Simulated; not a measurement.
Take Lu in the hcp (Mg type) structure (space group P6_3/mmc, No. 194; a = 3.443 Å, c = 5.367 Å; relaxed with 0.1 eV smearing) as the base. Axes: x lies along a and z along c of the hexagonal cell.

The values are results of PBEsol (PAW, scalar-relativistic without spin-orbit coupling), not measurements.

The change: an isotropic linear strain of +2.00 %; the atoms relax in the strained cell.

**Question.** Predict the stress tensor and what it implies for the stiffness.

**Answer.** Stress of the strained cell less that of the base (GPa, compression positive):
```
   -2.7     0.0     0.0
    0.0    -2.7     0.0
    0.0     0.0    -2.6
```

Then B = −ΔP/(ΔV/V₀) with ΔV/V₀ = 0.0612 gives secant stiffness values (nonlinear terms included at this strain): B (at held cell shape, above the free-shape value) ≈ 43 GPa.

As a check, the harmonic strain energy −½ V₀ Δσ:ε is 14 meV/atom; the computed energy rise is 15 meV/atom.

No phonon test of stability was made.
